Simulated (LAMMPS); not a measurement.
LAMMPS 22 Jul 2025, classical MD, SNAP (Ge_Zuo_JPCA2020.snapcoeff): Ge, 512 atoms.

```yaml
task: MD, nve
potential: SNAP, Ge_Zuo_JPCA2020.snapcoeff Ge_Zuo_JPCA2020.snapparam
copies_of_the_repeat_unit: 4×4×4
shape (slab and sphere leave vacuum in the box): bulk
steps: 400
timestep: 1 fs
thermo: 50
newton: on (default)
atom_modify sort (bins of 2 Å where set): 1000 (default)
comm_style: brick (default)
box: 22.6 × 22.6 × 22.6 Å
start: generated diamond lattice, warmed in an untimed run
```

All runs start from one configuration, warmed at this fixed volume for 300 steps under a thermostat at 100 K. The run at a skin of 2 Å has a mean temperature of 97.9 K and a mean pressure of 4.6 GPa.

Single runs; times are not shown.

With neigh_modify every 1 delay 0 check yes, skins of 0.1, 0.3, 0.5, 1, 1.5, 2, 3 Å were run. Further schedules:
- skin 0.3 Å, every 10 delay 0 check yes
- skin 1 Å, every 100 delay 0 check no
- skin 2 Å, every 100 delay 0 check no
- skin 1 Å, every 10 delay 0 check yes
- skin 0.3 Å, every 20 delay 0 check no
- skin 1 Å, every 1 delay 10 check yes
- skin 1 Å, every 20 delay 0 check no

A schedule rebuilds too seldom if it shows a dangerous build, rebuilds less often than the check at every step does at that skin, or fails.

Problem. How often does the distance check rebuild the lists at each skin, and which schedules rebuild too seldom?

Solution. With the check at every step the rebuilds are 32 at 0.1 Å, 10 at 0.3 Å, 4 at 0.5 Å, 0 at 1 Å, 0 at 1.5 Å, 0 at 2 Å, 0 at 3 Å. One further schedule rebuilds too seldom by this rule: skin 0.3 Å, every 10 delay 0 check yes, with 9 rebuilds against 10. It shows no dangerous build, and its total energy still changes by under 0.001 meV/atom.

```json
[
 {"setting": "skin 0.1 Å, every 1 delay 0 check yes", "rebuilds": "32", "dangerous builds": "—", "list entries an atom": "28.9", "change of the total energy (meV/atom)": "under 0.001"},
 {"setting": "skin 0.3 Å, every 1 delay 0 check yes", "rebuilds": "10", "dangerous builds": "—", "list entries an atom": "34.0", "change of the total energy (meV/atom)": "under 0.001"},
 {"setting": "skin 0.5 Å, every 1 delay 0 check yes", "rebuilds": "4", "dangerous builds": "—", "list entries an atom": "34.0", "change of the total energy (meV/atom)": "under 0.001"},
 {"setting": "skin 1 Å, every 1 delay 0 check yes", "rebuilds": "0", "dangerous builds": "—", "list entries an atom": "46.0", "change of the total energy (meV/atom)": "under 0.001"},
 {"setting": "skin 1.5 Å, every 1 delay 0 check yes", "rebuilds": "0", "dangerous builds": "—", "list entries an atom": "67.6", "change of the total energy (meV/atom)": "under 0.001"},
 {"setting": "skin 2 Å, every 1 delay 0 check yes", "rebuilds": "0", "dangerous builds": "—", "list entries an atom": "86.0", "change of the total energy (meV/atom)": "under 0.001"},
 {"setting": "skin 3 Å, every 1 delay 0 check yes", "rebuilds": "0", "dangerous builds": "—", "list entries an atom": "122", "change of the total energy (meV/atom)": "under 0.001"},
 {"setting": "skin 0.3 Å, every 10 delay 0 check yes", "rebuilds": "9", "dangerous builds": "0", "list entries an atom": "34.0", "change of the total energy (meV/atom)": "under 0.001"},
 {"setting": "skin 1 Å, every 100 delay 0 check no", "rebuilds": "4", "dangerous builds": "not counted", "list entries an atom": "46.0", "change of the total energy (meV/atom)": "under 0.001"},
 {"setting": "skin 2 Å, every 100 delay 0 check no", "rebuilds": "4", "dangerous builds": "not counted", "list entries an atom": "85.9", "change of the total energy (meV/atom)": "under 0.001"},
 {"setting": "skin 1 Å, every 10 delay 0 check yes", "rebuilds": "0", "dangerous builds": "0", "list entries an atom": "46.0", "change of the total energy (meV/atom)": "under 0.001"},
 {"setting": "skin 0.3 Å, every 20 delay 0 check no", "rebuilds": "20", "dangerous builds": "not counted", "list entries an atom": "34.0", "change of the total energy (meV/atom)": "under 0.001"},
 {"setting": "skin 1 Å, every 1 delay 10 check yes", "rebuilds": "0", "dangerous builds": "0", "list entries an atom": "46.0", "change of the total energy (meV/atom)": "under 0.001"},
 {"setting": "skin 1 Å, every 20 delay 0 check no", "rebuilds": "20", "dangerous builds": "not counted", "list entries an atom": "46.0", "change of the total energy (meV/atom)": "under 0.001"}
]
```

List entries are as LAMMPS prints them (Ave neighs/atom).
